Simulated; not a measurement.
A bare Fe wire along [111], 7 atoms a period, stretched and compressed along its axis from its relaxed period of 2.443 Å, atoms relaxed at each length.

Computed with PBE (plane waves to 420 eV, PAW). Mesh 1×1×26. Collinear spin, started with parallel moments, and moments remain. Isolated but for its images some 11 Å away. An idealised model, cut from the bulk lattice. Only distortions within the start's symmetry and period were free. No Hubbard term is applied. Fermi–Dirac width 0.05 eV. Buckling under compression is shut out by symmetry and the short period. Energies are free energies at a Fermi–Dirac width of 0.05 eV, from the unstrained cell.

```tsv
strain (%)	energy (meV a period)	axial force (nN)
-3.0	+85	-3.92
-1.5	+20	-1.80
0.0	0	+0.02
+1.5	+18	+1.54
+3.0	+68	+2.74
+6.0	+228	+4.03
```

The slope of the force at zero strain is 110 nN.
